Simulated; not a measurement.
Take BaTe in the rock salt structure (space group Fm-3m, No. 225; a = 6.9414 Å) as the base.

The change: cell and atoms relaxed at a pressure of 0.3 GPa.

Levels (PAW): PBEsol (420 eV, spin-orbit coupling left out); HSE06+SOC (420 eV, noncollinear with spin-orbit coupling).

The geometry is relaxed with PBEsol.

| Item | Result |
|---|---|
| PBEsol valence-band top at Γ | 0.00, 0.00, 0.00 eV |
| PBEsol band gap | 1.44 eV |

### Question
How does going to HSE06+SOC change the valence-band top at Γ and band gap?

### Answer
The valence-band top at Γ (three highest Kramers pairs, from the VBM) becomes 0.00, 0.00, -0.94 eV (PBEsol: 0.00, 0.00, 0.00 eV); the band gap grows by 0.47 eV (1.44 eV → 1.91 eV). The threefold valence maximum splits by Δso ≈ 0.94 eV.

Single points use the geometry relaxed with PBEsol. The hybrid gap comes from the SCF mesh plus the semilocal run's edge points and a few special points and is an upper bound. The spin-orbit shifts are approximate. Spin-orbit coupling, missing from the scalar runs, can matter with Te. Load acts through the strain it causes; cell and atoms are relaxed under it. Whether these cells are dynamically stable was not tested.
